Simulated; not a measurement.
YB2C2: response to strain

Take YB2C2 (space group P4_2/mmc, No. 131; a = 3.781 Å, c = 7.068 Å; a cell from a computed database, its experimental status unchecked) as the base. Axes: x, y, z lie along a, b, c of the conventional cell.

Strains are applied to the cell and any free atomic positions relax; under biaxial strain the out-of-plane vector relaxes too.

All numbers come from plane-wave PAW DFT at the PBEsol level (unnamed code 420 eV), without spin-orbit coupling.

Notes on the quantities. pressure: mean of the normal stresses, compression positive.

| variant | pressure | shortest interatomic distance | space group |
|---|---|---|---|
| base | 0.0 GPa | 1.417 Å | P4_2/mmc (No. 131) |
| biaxial strain −0.28 %, plane normal [001], relaxed out of plane | 1.4 GPa | 1.413 Å | P4_2/mmc (No. 131) |
| uniaxial strain ε_xx = −2.13 % | 5.8 GPa | 1.396 Å | Pmmm (No. 47) |
| uniaxial strain ε_zz = +2.62 % | -2.4 GPa | 1.416 Å | P4_2/mmc (No. 131) |

Without a gap, meshes like the base's 12×12×7 leave anisotropic stresses uncertain by several tenths of a GPa, and small strain energies with them. Whether these cells are dynamically stable was not tested. The final runs are not spin-polarised.
